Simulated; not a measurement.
# By hand: surface energy of the Hf(0001) slab, the mean of its two faces

We look at the surface energy of the Hf(0001) slab, the mean of its two faces. Reaction: 6 Hf (hcp) → cell A.

A: a slab of Hf (hcp, P6₃/mmc) cut along (0001), 6 atoms, hexagonal cell of 3.20 Å (8.9 Å²), symmetry P-3m1, 12.5 Å thick under 16 Å of vacuum, in-plane vectors held at the crystal's; planes from bottom to top: Hf × 6; all atoms within 0.5 Å of the crystal's sites, so no reconstruction; spin state with PBE: run without spin.

The program with PAW potentials; structures come from PBE relaxations, nuclei static, no net charge. The program runs with its default PAW set. A dispersion term (D3(BJ), or D4 for r2SCAN) was computed beside these levels and is taken off wherever the name lacks it. Spin-orbit coupling is left out.

Total energies of the cells in eV, at zero smearing width. They compare only within one column; the weights balance every element.

```
cell              atoms  weight           PBE
----------------  -----  ------  ------------
A: Hf(0001) slab      6      +1  -94326.25007
Hf (hcp)              2      −3  -31442.72304
```

PBE: (-94326.25007) − 3 × (-31442.72304) = 1.9191 eV; dividing by 2 × 8.891 Å² and converting at 16.022 J/m² per eV/Å² gives 1.73 J/m².
